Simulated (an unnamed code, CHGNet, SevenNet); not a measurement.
AlB2-type YSi₂: c axis length by level of theory

No measured value is used here. The cell is an idealised one with every silicon site filled. The real AlB2-type yttrium silicide has silicon vacancies, so its cell lengths are not those of this model.

Problem. Put these levels in order of the c axis length that they give for AlB2-type YSi₂, smallest first: CHGNet 0.3.0, PBEsol (unnamed code), SevenNet-0.

Solution. PBEsol (3.897 Å), SevenNet-0 (3.954 Å), CHGNet 0.3.0 (3.995 Å)

CHGNet 0.3.0, SevenNet-0, PBEsol: the relaxation could not lower the start's symmetry, so the cell can be a saddle point above a distorted one. The unnamed code's density-functional and Hartree–Fock values are scalar-relativistic unless marked +SOC, with PAW data made under PBE.

Machine-learned potentials (CHGNet 0.3.0, SevenNet-0) are trained on DFT data: a solid inside that data is no test of them.
